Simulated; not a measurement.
The starting structures come from a database of crystals and need not be the phases stable at ambient conditions.

 Where the default PAW files enter, the runs use the earlier of the program's two default sets.

By PBEsol, the system below comes out a metal.

Input:

```yaml
crystal:
  lattice:
    - [2.75138, 0.00000, 0.00000]
    - [-1.37569, 2.38276, 0.00000]
    - [0.00000, 0.00000, 4.46229]
  atoms:
    - { symbol: Ir, position: [0.66667, 0.33333, 0.75000] }
    - { symbol: Ir, position: [0.33333, 0.66667, 0.25000] }
```

Space group of this cell: P6_3/mmc, hcp (Mg type); iridium's stable phase is fcc. The cell is taken as given; by PBEsol its mean pressure is -12.5 GPa.

Method: PBEsol (plane waves, PAW).

The current runs along the normal of the first two printed vectors; no spin-orbit coupling. Scaled by the factor s: all lengths (ions clamped). Meshes 24×24×14 and 42×42 across the current in all rows.

```csv
s,mean pressure (GPa),ballistic conductance per area (both spins) (× 10¹⁵ S/m²)
0.98,10.1,2.37
1.00,-12.5,2.28
1.02,-28.6,?
```

Take the slope of the ballistic conductance per area (both spins) against ln s from the two given rows, extrapolate to s = 1.02, and say what the run there gives.

Slope = (2.37 − 2.28) / ln 0.98 = -4.45 × 10¹⁵ S/m². The line gives 2.28 + (-4.45) × ln 1.02 = 2.19 × 10¹⁵ S/m². The run gives 2.20 × 10¹⁵ S/m², 0.01 × 10¹⁵ S/m² over the line, so the change is close to linear in this range.
